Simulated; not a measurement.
Surface energy of the (311) surface of bcc Mo in its 1x1 cell, outermost plane spacing 0.48 Å in the ideal cut, worked from total energies, which count from the potentials' own zero.

Method: PBE (plane waves to 420 eV, PAW).

Set-up: 23 atoms, 10.5 Å thick at the start (thin: gaps and levels are the slab's own); mesh 9x5x1; 0.1 eV smearing; dipole correction on; all atoms relaxed; held to the part of the start's symmetry that mesh and held atoms allow; no spin, no spin-orbit, no U.

```csv
quantity,value
"slab, Mo23",-113975.7513 eV
"bulk cell, Mo, on the slab's in-plane mesh",-4956.0217 eV
area of one face,33.136 Å²
```

Q: What surface energy follows, as the mean over the slab's two faces?

A: the slab holds N = 23 bulk cells, so E(slab) − N·E(bulk) = 12.747 eV. Divided by 2A = 66.27 Å² this is 192.3 meV/Å², and with 1 eV/Å² = 16.02 J/m², γ = 3.08 J/m².
